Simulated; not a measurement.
hcp Ti (1 0 0) on germanium (0 0 1), 2 Cs added to 5 surface sites at each interface (film strained to the substrate, faces as cut)

A periodic stack without vacuum, hcp Ti (1 0 0) on germanium (0 0 1), 2 Cs added to 5 surface sites at each interface (film strained to the substrate, faces as cut): substrate slab Ge60, film Ti48Cs4, surface cells [[0, -1], [5, 1]] and [[2, 0], [3, 3]], film strained by -2.0 and +3.2 %, faces Ge/Ge and Ti/Ti as cut (like faces can put a slab off its formula).

The start was prepared with a machine-learned potential, and the result is one local minimum, with the in-plane cell held and forces under 0.04 eV/Å; the film can end far from its bulk form.

Method: PBE (plane waves to 420 eV, PAW). Spin–orbit coupling is left out; the runs are not spin-polarised; PBE gaps are too small against experiment. Its k-point mesh 5×2×1, Fermi–Dirac width 0.05 eV.

| Property | Value |
|---|---|
| interface area | 82.9 Å² |
| period | 29.29 Å |
| gaps between the outermost planes at the two interfaces | -0.50 and -1.42 Å |
| Cs–Ge contacts across the interfaces within 1.22 times the sum of covalent radii | 42, mean 3.56 Å |
| Ge–Ti contacts across the interfaces within 1.22 times the sum of covalent radii | 29, mean 2.82 Å |

```yaml
crystal:
  lattice:
    - [5.75973, -0.00032, 0.05623]
    - [8.63880, 14.39860, 0.24740]
    - [2.50821, 1.12441, 29.33121]
  atoms:
    - { symbol: Ge, position: [0.04473, 0.03460, 0.01511] }
    - { symbol: Ge, position: [0.30673, 0.21231, 0.05059] }
    - { symbol: Ge, position: [0.47481, 0.34751, 0.03876] }
    - { symbol: Ge, position: [0.61205, 0.57000, 0.03484] }
    - { symbol: Ge, position: [0.79299, 0.76477, 0.03140] }
    - { symbol: Ge, position: [0.27322, 0.13670, 0.98404] }
    - { symbol: Ge, position: [0.77912, 0.22190, 0.96075] }
    - { symbol: Ge, position: [0.37518, 0.51052, 0.98869] }
    - { symbol: Ge, position: [0.85969, 0.63619, 0.97979] }
    - { symbol: Ge, position: [0.69123, 0.86683, 0.94507] }
    - { symbol: Ge, position: [0.54313, 0.97308, 0.12947] }
    - { symbol: Ge, position: [0.74539, 0.17054, 0.13894] }
    - { symbol: Ge, position: [0.90864, 0.37710, 0.13978] }
    - { symbol: Ge, position: [0.10510, 0.57256, 0.13142] }
    - { symbol: Ge, position: [0.30415, 0.78213, 0.12902] }
    - { symbol: Ge, position: [0.69607, 0.07727, 0.08440] }
    - { symbol: Ge, position: [0.85335, 0.27734, 0.09170] }
    - { symbol: Ge, position: [0.03129, 0.46982, 0.08361] }
    - { symbol: Ge, position: [0.20450, 0.68223, 0.08248] }
    - { symbol: Ge, position: [0.39642, 0.89672, 0.07737] }
    - { symbol: Ge, position: [0.99881, 0.96291, 0.23103] }
    - { symbol: Ge, position: [0.20186, 0.16295, 0.23443] }
    - { symbol: Ge, position: [0.38278, 0.36624, 0.23386] }
    - { symbol: Ge, position: [0.57725, 0.56903, 0.23152] }
    - { symbol: Ge, position: [0.78051, 0.76412, 0.23124] }
    - { symbol: Ge, position: [0.13693, 0.06561, 0.18406] }
    - { symbol: Ge, position: [0.31116, 0.26841, 0.18498] }
    - { symbol: Ge, position: [0.48397, 0.47406, 0.18451] }
    - { symbol: Ge, position: [0.68845, 0.67321, 0.17960] }
    - { symbol: Ge, position: [0.90454, 0.86835, 0.18252] }
    - { symbol: Ge, position: [0.46068, 0.95402, 0.33070] }
    - { symbol: Ge, position: [0.66361, 0.15607, 0.33044] }
    - { symbol: Ge, position: [0.84898, 0.35767, 0.33117] }
    - { symbol: Ge, position: [0.05674, 0.55453, 0.33251] }
    - { symbol: Ge, position: [0.25003, 0.75268, 0.33040] }
    - { symbol: Ge, position: [0.58887, 0.05755, 0.28219] }
    - { symbol: Ge, position: [0.77560, 0.26121, 0.28131] }
    - { symbol: Ge, position: [0.96247, 0.46315, 0.28192] }
    - { symbol: Ge, position: [0.16416, 0.65968, 0.28109] }
    - { symbol: Ge, position: [0.36876, 0.85870, 0.28211] }
    - { symbol: Ge, position: [0.92427, 0.94481, 0.42347] }
    - { symbol: Ge, position: [0.12497, 0.15205, 0.43008] }
    - { symbol: Ge, position: [0.32346, 0.34043, 0.43170] }
    - { symbol: Ge, position: [0.51848, 0.54766, 0.43173] }
    - { symbol: Ge, position: [0.70521, 0.74227, 0.43264] }
    - { symbol: Ge, position: [0.04553, 0.05409, 0.37997] }
    - { symbol: Ge, position: [0.24283, 0.25189, 0.37790] }
    - { symbol: Ge, position: [0.44057, 0.44844, 0.38341] }
    - { symbol: Ge, position: [0.63183, 0.64981, 0.37984] }
    - { symbol: Ge, position: [0.83516, 0.84366, 0.38049] }
    - { symbol: Ge, position: [0.33866, 0.95755, 0.52946] }
    - { symbol: Ge, position: [0.81175, 0.07694, 0.52531] }
    - { symbol: Ge, position: [0.63445, 0.38188, 0.53833] }
    - { symbol: Ge, position: [0.14972, 0.50093, 0.52930] }
    - { symbol: Ge, position: [0.97586, 0.87018, 0.55862] }
    - { symbol: Ge, position: [0.53494, 0.03969, 0.47462] }
    - { symbol: Ge, position: [0.70666, 0.24075, 0.48347] }
    - { symbol: Ge, position: [0.91151, 0.43938, 0.48296] }
    - { symbol: Ge, position: [0.10351, 0.64498, 0.48138] }
    - { symbol: Ge, position: [0.26654, 0.85872, 0.48065] }
    - { symbol: Ti, position: [0.40408, 0.31400, 0.63112] }
    - { symbol: Ti, position: [0.87192, 0.32210, 0.62938] }
    - { symbol: Ti, position: [0.41269, 0.63562, 0.66163] }
    - { symbol: Ti, position: [0.90463, 0.63540, 0.66013] }
    - { symbol: Ti, position: [0.49188, 0.97367, 0.60896] }
    - { symbol: Ti, position: [0.94263, 0.00602, 0.60681] }
    - { symbol: Ti, position: [0.90496, 0.47849, 0.61190] }
    - { symbol: Ti, position: [0.36417, 0.49007, 0.61137] }
    - { symbol: Ti, position: [0.93699, 0.80258, 0.63816] }
    - { symbol: Ti, position: [0.41086, 0.81472, 0.63331] }
    - { symbol: Ti, position: [0.94018, 0.13655, 0.66082] }
    - { symbol: Ti, position: [0.44346, 0.13246, 0.66065] }
    - { symbol: Ti, position: [0.15560, 0.28243, 0.71340] }
    - { symbol: Ti, position: [0.65756, 0.28160, 0.71550] }
    - { symbol: Ti, position: [0.16973, 0.60787, 0.74127] }
    - { symbol: Ti, position: [0.66696, 0.60874, 0.74397] }
    - { symbol: Ti, position: [0.20662, 0.95593, 0.69090] }
    - { symbol: Ti, position: [0.71183, 0.95413, 0.69289] }
    - { symbol: Ti, position: [0.64750, 0.45649, 0.69303] }
    - { symbol: Ti, position: [0.15158, 0.45537, 0.69359] }
    - { symbol: Ti, position: [0.68135, 0.78085, 0.71895] }
    - { symbol: Ti, position: [0.19066, 0.78149, 0.72001] }
    - { symbol: Ti, position: [0.68959, 0.10506, 0.74280] }
    - { symbol: Ti, position: [0.19186, 0.10567, 0.74255] }
    - { symbol: Ti, position: [0.91394, 0.25228, 0.80261] }
    - { symbol: Ti, position: [0.40353, 0.25361, 0.80076] }
    - { symbol: Ti, position: [0.91689, 0.57915, 0.83085] }
    - { symbol: Ti, position: [0.44103, 0.57655, 0.83048] }
    - { symbol: Ti, position: [0.94317, 0.92678, 0.78140] }
    - { symbol: Ti, position: [0.44447, 0.92576, 0.78078] }
    - { symbol: Ti, position: [0.41152, 0.42412, 0.78334] }
    - { symbol: Ti, position: [0.90982, 0.42339, 0.78131] }
    - { symbol: Ti, position: [0.42884, 0.75646, 0.80864] }
    - { symbol: Ti, position: [0.94105, 0.74895, 0.80651] }
    - { symbol: Ti, position: [0.43119, 0.08058, 0.83674] }
    - { symbol: Ti, position: [0.95271, 0.06944, 0.83567] }
    - { symbol: Ti, position: [0.65352, 0.22137, 0.88139] }
    - { symbol: Ti, position: [0.15159, 0.22061, 0.89042] }
    - { symbol: Ti, position: [0.65079, 0.56879, 0.91836] }
    - { symbol: Ti, position: [0.18685, 0.55434, 0.90769] }
    - { symbol: Ti, position: [0.68705, 0.90192, 0.86152] }
    - { symbol: Ti, position: [0.19026, 0.89930, 0.86766] }
    - { symbol: Ti, position: [0.15275, 0.39618, 0.86162] }
    - { symbol: Ti, position: [0.66232, 0.39364, 0.86641] }
    - { symbol: Ti, position: [0.17510, 0.72660, 0.89068] }
    - { symbol: Ti, position: [0.69563, 0.72440, 0.89205] }
    - { symbol: Ti, position: [0.20956, 0.03788, 0.92428] }
    - { symbol: Ti, position: [0.68430, 0.05518, 0.92065] }
    - { symbol: Cs, position: [0.20418, 0.20861, 0.54538] }
    - { symbol: Cs, position: [0.52748, 0.65881, 0.54159] }
    - { symbol: Cs, position: [0.03464, 0.37504, 0.97256] }
    - { symbol: Cs, position: [0.22363, 0.82163, 0.99368] }
```
